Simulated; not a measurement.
Structures of equal composition on the (000-1) surface of 4H silicon carbide (C plane on top): (√3x√3)R30° Pb adatom at H3; (√3x√3)R30° Pb adatom at T4. The slabs share one bottom face, and each structure is named by its start. These are constructed structures in small cells; real faces may alloy, dewet or reconstruct in larger ones, and not all known structures of the face are among them. Slabs of about 11 Å, Fermi-Dirac smearing of 0.025 eV. Bottom of the slabs: H caps. Relaxed from the named starts with such symmetry as they have, on meshes of like density; energies extrapolated to zero smearing; spin only where a row says so; no spin-orbit coupling, no U. Brackets mark spin-polarised runs, whose order is one that fits the cell. Where a second, spin-polarised start was run, the lower counts.

All values below come from PBE (plane waves to 420 eV, PAW).

Task: Put the candidates in order of energy per 1x1 cell, lowest first, for PBE.

Result: (√3x√3)R30° Pb adatom at H3 (0.000 eV [spin, 0.8 μB a cell], no gap on the mesh), (√3x√3)R30° Pb adatom at T4 (0.034 eV [spin start, no net moment], no gap on the mesh)
